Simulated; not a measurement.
## Effect of Tb on a K site (arrangement B) on K

Consider a 12-atom supercell of K in the bcc (W type) structure (space group Im-3m, No. 229; a = 5.279 Å) at its relaxed geometry.

One thing is altered: one K atom is replaced by Tb, atoms relaxed at fixed cell, starting from a slightly rattled geometry.

Method: PBE (PAW; 420 eV plane waves; no spin-orbit coupling). Γ-centred 4×4×3 mesh, Fermi–Dirac width 0.05 eV.

The pressure goes from zero to -0.2 GPa and the mean distance from the defect site to its nearest host atoms drops by 0.11 bohr to 8.53 bohr.

Final structure:

```yaml
crystal:
  lattice:
    - [-5.27944, 5.27944, 5.27944]
    - [5.27944, -5.27944, 5.27944]
    - [7.91916, 7.91916, -2.63972]
  atoms:
    - { symbol: Tb, position: [0.99929, 0.99826, 0.99956] }
    - { symbol: K, position: [0.00146, 0.49889, 0.99933] }
    - { symbol: K, position: [0.49990, 0.00040, 0.99936] }
    - { symbol: K, position: [0.50300, 0.50195, 0.00015] }
    - { symbol: K, position: [0.32813, 0.32846, 0.32592] }
    - { symbol: K, position: [0.16657, 0.16725, 0.67558] }
    - { symbol: K, position: [0.32570, 0.83721, 0.32456] }
    - { symbol: K, position: [0.16274, 0.67520, 0.67396] }
    - { symbol: K, position: [0.83680, 0.32580, 0.32479] }
    - { symbol: K, position: [0.67429, 0.16295, 0.67394] }
    - { symbol: K, position: [0.83491, 0.83501, 0.32585] }
    - { symbol: K, position: [0.67073, 0.67104, 0.67222] }
```

Other magnetic orders, which the real material may have, were not ruled out. The 4f electrons are in the valence with no U and their state was not checked, so volumes and moments can be off. In so small a cell the defect repeats every few ångströms: this is an ordered compound, not a dilute defect. The defect cell is spin-polarised and ends with 6.2 μB, a fractional moment that hangs on the mesh and smearing.
